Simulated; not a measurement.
Consider this model of amorphous Al20Te30. The frame is taken from the quench, at a set temperature of 300 K (mean kinetic temperature of the stretch 304 K), run with the CHGNet potential and a short-range wall. The volume is set by the preparation, not predicted. It is a model cell: composition and starting density were chosen by hand, and all elements were melted together. Levels lie close to the Fermi energy in this frame, and no moments were tried. The stretch lasted under a few ps.

```
Al2Te3
1.0
   11.48534     0.00000     0.00000
    0.00000    11.48534     0.00000
    0.00000     0.00000    11.48534
Al Te
20 30
Direct
  0.22340   0.62572   0.89882
  0.84098   0.50755   0.33873
  0.56159   0.48776   0.66656
  0.45559   0.86908   0.00578
  0.10797   0.38186   0.36726
  0.75099   0.95884   0.66334
  0.63344   0.09471   0.16758
  0.18008   0.12667   0.99087
  0.33433   0.31332   0.63251
  0.83080   0.58507   0.78872
  0.94584   0.25229   0.12303
  0.34304   0.00562   0.51774
  0.61889   0.17104   0.57901
  0.76428   0.74273   0.09159
  0.20930   0.58923   0.48467
  0.69834   0.81585   0.43332
  0.12458   0.72690   0.14762
  0.86784   0.03683   0.92437
  0.20488   0.89816   0.00096
  0.17651   0.33224   0.14135
  0.60772   0.03533   0.94995
  0.07510   0.06461   0.18600
  0.05373   0.65245   0.73566
  0.35675   0.45956   0.81794
  0.21407   0.81946   0.53104
  0.54679   0.02104   0.37464
  0.06839   0.32238   0.94002
  0.50260   0.35360   0.46822
  0.83504   0.81555   0.84729
  0.88814   0.90992   0.48856
  0.65368   0.45156   0.87636
  0.95114   0.60693   0.03545
  0.17313   0.16101   0.46698
  0.33712   0.81816   0.82432
  0.11742   0.41257   0.60545
  0.88254   0.27643   0.35426
  0.27444   0.52851   0.18160
  0.00981   0.67862   0.35341
  0.66169   0.64390   0.27686
  0.79409   0.18208   0.69603
  0.84252   0.95053   0.14174
  0.76769   0.50103   0.57034
  0.36023   0.20877   0.11079
  0.42160   0.11120   0.70558
  0.57045   0.67144   0.99412
  0.43808   0.63447   0.52300
  0.09173   0.01538   0.81016
  0.34495   0.84593   0.20940
  0.70504   0.29975   0.14509
  0.59568   0.79083   0.64043
```

Calculation: PBE-D3(BJ), scalar-relativistic without spin-orbit coupling, PAW (unnamed code default set, large-core Te) (plane waves to 420 eV). Sampling: one k-point at (1/4, 1/4, 1/4); Fermi-Dirac width 0.05 eV; no spin polarisation. One k-point is coarse where levels lie close to the Fermi energy, as here: forces can move by some tenths of an eV/Å on a denser mesh.

**Question.** What static pressure (without the ions' kinetic part) does the frame have on this sampling and cutoff?

**Answer.** -0.07 GPa

**Question.** Which atoms bear the largest forces, and how large is the r.m.s. force component?

**Answer.** Al13 (2.61 eV/Å along [-0.85, 0.01, -0.52]), Te40 (1.60 eV/Å along [0.78, 0.13, 0.61]), Al19 (1.32 eV/Å along [-0.54, -0.79, 0.28]), Te37 (1.30 eV/Å along [-0.02, 0.96, -0.28]), Te32 (1.25 eV/Å along [-0.81, -0.35, 0.47]), Te42 (1.16 eV/Å along [0.90, 0.16, 0.40]), Te41 (1.14 eV/Å along [-0.37, -0.19, 0.91]), Te38 (1.10 eV/Å along [0.16, -0.94, 0.30]). The r.m.s. component is 0.52 eV/Å.
